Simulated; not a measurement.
Terminations of the (110) surface of germanium, measured from the surface 'H on every dangling bond'. Atoms come from or go to: C: graphite, Cl: ½ Cl2(g), Ga: alpha gallium, Ge: germanium, H: ½ H2(g), P: black phosphorus, Sb: rhombohedral Sb, Si: silicon, Sn: beta tin. ΔE is the energy of forming the row's surface from that one (negative: more stable at these reservoirs); the vacuum level's shift is aligned on the shared bottom. No zero-point or thermal terms. These are constructed structures in small cells; real faces may alloy, dewet or reconstruct in larger ones, and not all known structures of the face are among them. Slabs of about 16 Å with all that they carry, Fermi-Dirac smearing of 0.025 eV. Bottom of the slabs: built like the top, H on every dangling bond, free. Relaxed from the named starts with such symmetry as they have, on meshes of like density; energies extrapolated to zero smearing; no spin-orbit coupling, no U. Spin-polarised runs, if any, are marked in brackets, and their order is one that fits the cell; the others ran without spin. Where a second, spin-polarised start was run, the lower counts. A dash marks a value that is undefined for that row (no clear gap, or no work function of a gapped slab) or was not read reliably on its mesh.

These are PBE (plane waves to 420 eV, PAW) values and carry that method's errors.

```csv
surface,atoms added per 1x1,ΔE per 1x1 (eV),shift of the vacuum level (eV),work function (eV)
Cl on every dangling bond,"+2 Cl, -2 H",-2.51,1.79,–
"P on one of 2 atoms under the surface, H on every dangling bond [spin start, no net moment]","-1 Ge, +1 P",[?],-0.46,–
"Sb on one of 2 atoms under the surface, no caps (like top atoms buckled by 1.0 Å) [spin start, no net moment]","-1 Ge, -2 H, +1 Sb",1.15,0.10,4.09
"Sn on one of 2 atoms under the surface, no caps (like top atoms buckled by 1.0 Å)","-1 Ge, -2 H, +1 Sn",0.86,0.16,4.56
"C on one of 2 atoms under the surface, Cl on every dangling bond (2 C–Ge bonds formed; like top atoms buckled by 0.7 Å)","+1 C, +2 Cl, -1 Ge, -2 H",-0.25,1.88,6.29
"P on one of 2 surface atoms, no caps [spin, 0.7 μB a cell]","-1 Ge, -2 H, +1 P",0.70,0.56,4.92
"C on one of 2 atoms of the third shell, Cl on every dangling bond (1 C–Ge bonds formed; like top atoms buckled by 0.8 Å)","+1 C, +2 Cl, -1 Ge, -2 H",0.06,1.77,6.21
"Sn on one of 2 atoms of the third shell, Cl on every dangling bond (like top atoms buckled by 0.7 Å)","+2 Cl, -1 Ge, -2 H, +1 Sn",-2.33,1.78,–
"Ga on one of 2 atoms of the third shell, no caps (like top atoms buckled by 0.8 Å) [spin start, no net moment]","+1 Ga, -1 Ge, -2 H",1.09,0.18,4.74
"C on one of 2 surface atoms, Cl on every dangling bond (1 C–Ge bonds formed)","+1 C, +2 Cl, -1 Ge, -2 H",-0.01,1.45,–
"Si on all surface atoms, no caps (top atoms held level by symmetry, so free of buckling)","-2 Ge, -2 H, +2 Si",[?],0.45,4.70
"Sn on one of 2 atoms of the third shell, no caps (like top atoms buckled by 0.8 Å)","-1 Ge, -2 H, +1 Sn",1.08,0.18,–
```

**Question.** Some entries are withheld; supply them.

**Answer.** 
- P on one of 2 atoms under the surface, H on every dangling bond [spin start, no net moment], ΔE per 1x1 (eV): 0.64
- Si on all surface atoms, no caps, ΔE per 1x1 (eV): 1.77
